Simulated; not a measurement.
Level of theory: PBE (plane waves to 420 eV, PAW).

Plane-averaged electrostatic potential energy along the normal, in eV from the Fermi level, for a constructed model of the (111) surface of silicon, full As adlayer on top sites (bottom of the slab: 1 F on 1 bottom site):

(z (Å), V (eV)): (3.67, 6.52); (3.95, 6.52); (4.24, 6.52); (4.52, 6.52); (4.80, 6.52); (5.08, 6.52); (5.37, 6.52); (5.65, 6.52); (5.93, 6.52); (6.21, 6.52); (6.50, 6.51); (6.78, 6.48); (7.06, 6.38); (7.34, 6.09); (7.62, 4.26); (7.91, 1.69); (8.19, 0.47); (8.47, 0.79); (8.75, 1.64); (9.04, -0.42); (9.32, -4.57); (9.60, -8.08); (9.88, -10.24); (10.17, -11.14); (10.45, -9.96); (10.73, -7.59); (11.01, -3.94); (11.30, -0.09); (11.58, 1.79); (11.86, 1.85); (12.14, 0.10); (12.43, -3.70); (12.71, -7.50); (12.99, -10.02); (13.27, -11.35); (13.56, -10.51); (13.84, -8.22); (14.12, -4.70); (14.40, -0.65); (14.69, 1.65); (14.97, 2.02); (15.25, 0.63); (15.53, -2.90); (15.81, -6.85); (16.10, -9.58); (16.38, -11.19); (16.66, -10.74); (16.94, -8.63); (17.23, -5.35); (17.51, -1.24); (17.79, 1.46); (18.07, 2.15); (18.36, 1.11); (18.64, -2.01); (18.92, -6.02); (19.20, -8.86); (19.49, -10.54); (19.77, -10.68); (20.05, -9.11); (20.33, -6.41); (20.62, -2.38); (20.90, 1.13); (21.18, 2.44); (21.46, 1.75); (21.75, -0.40); (22.03, -0.97); (22.31, -0.38); (22.59, -0.42); (22.87, -0.60); (23.16, 0.94); (23.44, 3.25); (23.72, 4.30); (24.00, 4.77); (24.29, 4.97); (24.57, 5.06); (24.85, 5.10); (25.13, 5.11); (25.42, 5.12); (25.70, 5.12); (25.98, 5.12); (26.26, 5.13); (26.55, 5.13); (26.83, 5.13)

Slab: 10 atoms, 14.3 Å thick at the start with caps and adatoms; k 8x8x1, smearing 0.025 eV, dipole-corrected; 2 atoms held, the rest relaxed; symmetry of the start imposed; no spin (in PBE a spin-polarised start ends no clearly lower), no spin-orbit, no U. The slab shows no gap over 0.04 eV on its mesh. It is one candidate, not shown to be the stable structure of the face.

Task: The surface cell has an area of 12.96 Å². What dipole along the normal does the step between the two vacuum levels imply?

Result: the top vacuum level lies 1.40 eV below the bottom one; p = −ε₀ A ΔV (ε₀ = 0.005526 e/(V·Å)) gives 0.10 e·Å a cell.
